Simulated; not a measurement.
**KMgF3, response to strain**

Start from KMgF3 in the cubic perovskite structure (space group Pm-3m, No. 221).

```xyz
5
Lattice="3.9913 0.0000 0.0000 0.0000 3.9913 0.0000 0.0000 0.0000 3.9913" Properties=species:S:1:pos:R:3 pbc="T T T"
K      0.0000     0.0000     0.0000
Mg     1.9957     1.9957     1.9957
F      1.9957     0.0000     1.9957
F      0.0000     1.9957     1.9957
F      1.9957     1.9957     0.0000
```

Cartesian axes are those of the cell as printed.

Strains are applied to the cell and any free atomic positions relax.

Level of theory: PBEsol, without spin-orbit coupling.

Notes on the quantities. energy relative to the base: free energy F.

| change | band gap | energy relative to the base | smallest direct gap |
|---|---|---|---|
| base | 7.12 eV | 0 meV/atom | 7.44 eV |
| uniaxial strain ε_zz = −3.00 % | 7.33 eV | +5.5 meV/atom | … |
| uniaxial strain ε_zz = −2.40 % | … | +3.5 meV/atom | … |
| uniaxial strain ε_zz = −1.80 % | 7.24 eV | +1.9 meV/atom | 7.57 eV |
| uniaxial strain ε_zz = −1.20 % | 7.20 eV | +0.9 meV/atom | 7.53 eV |
| uniaxial strain ε_zz = −0.60 % | 7.16 eV | +0.2 meV/atom | 7.48 eV |

Q: Complete the table.

A: 
- uniaxial strain ε_zz = −3.00 %, smallest direct gap: 7.66 eV
- uniaxial strain ε_zz = −2.40 %, band gap: 7.29 eV
- uniaxial strain ε_zz = −2.40 %, smallest direct gap: 7.62 eV

Stability against distortions was not tested.
